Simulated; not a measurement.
## (CdSe)7/(MgSe)7 wurtzite (11-20) superlattice on CdSe (MgSe held in this type, which need not be the stable form)

A (11-20) superlattice of 7 layers of CdSe and 7 of MgSe (both in the wurtzite type), in-plane lattice that of CdSe; the cell holds Cd14Se28Mg14 (MgSe held in this type, which need not be the stable form). Offsets are the edge of MgSe less that of CdSe.

Method: PBE (plane waves to 420 eV, PAW). Scalar-relativistic, without spin–orbit coupling; PBE gaps are too small against experiment. Its k-point mesh 3×4×1, Fermi–Dirac width 0.01 eV.

```
Item                                                                                              Result
-----------------------------------------------------------------------  -------------------------------
period                                                                                           29.77 Å
in-plane lattice vector                                                                          7.591 Å
strain of bulk MgSe held on this lattice, in plane and along the normal  +2.94 and +4.23 %, then -3.03 %
PBE gap of the superlattice over the mesh and listed points off it                               1.01 eV
valence offset, MgSe less CdSe (PBE)                                                            -0.48 eV
```

```
CELL_PARAMETERS angstrom
      7.59097     0.00000     0.00000
      0.00000     7.15444     0.00000
      0.00000     0.00000    29.76763
ATOMIC_POSITIONS crystal
  Cd 0.00174 0.00196 0.99999
  Se 0.00066 0.37979 0.99954
  Cd 0.66492 0.50196 0.99999
  Se 0.66601 0.87979 0.99954
  Cd 0.50070 0.00237 0.07364
  Se 0.49987 0.37851 0.07394
  Cd 0.16597 0.50237 0.07364
  Se 0.16680 0.87851 0.07394
  Cd 0.99988 0.00292 0.14747
  Se 0.00015 0.37871 0.14741
  Cd 0.66678 0.50292 0.14747
  Se 0.66652 0.87871 0.14741
  Cd 0.49993 0.00280 0.22107
  Se 0.50012 0.37859 0.22107
  Cd 0.16674 0.50280 0.22107
  Se 0.16654 0.87859 0.22107
  Cd 0.99988 0.00292 0.29468
  Se 0.00015 0.37871 0.29474
  Cd 0.66678 0.50292 0.29468
  Se 0.66652 0.87871 0.29474
  Cd 0.50070 0.00237 0.36851
  Se 0.49987 0.37851 0.36820
  Cd 0.16597 0.50237 0.36851
  Se 0.16680 0.87851 0.36820
  Cd 0.00174 0.00196 0.44215
  Se 0.00066 0.37979 0.44261
  Cd 0.66492 0.50196 0.44215
  Se 0.66601 0.87979 0.44261
  Mg 0.49992 0.00048 0.51331
  Se 0.48989 0.36897 0.51417
  Mg 0.16674 0.50048 0.51331
  Se 0.17678 0.86897 0.51417
  Mg 0.00057 0.99991 0.58252
  Se 0.99158 0.37096 0.58221
  Mg 0.66610 0.49991 0.58252
  Se 0.67509 0.87096 0.58221
  Mg 0.50119 0.99952 0.65161
  Se 0.49225 0.37146 0.65180
  Mg 0.16547 0.49952 0.65161
  Se 0.17441 0.87146 0.65180
  Mg 0.00102 0.99980 0.72107
  Se 0.99229 0.37169 0.72107
  Mg 0.66565 0.49980 0.72107
  Se 0.67438 0.87169 0.72107
  Mg 0.50119 0.99952 0.79054
  Se 0.49225 0.37146 0.79035
  Mg 0.16547 0.49952 0.79054
  Se 0.17441 0.87146 0.79035
  Mg 0.00057 0.99991 0.85963
  Se 0.99158 0.37096 0.85994
  Mg 0.66610 0.49991 0.85963
  Se 0.67509 0.87096 0.85994
  Mg 0.49992 0.00048 0.92883
  Se 0.48989 0.36897 0.92797
  Mg 0.16674 0.50048 0.92883
  Se 0.17678 0.86897 0.92797
```
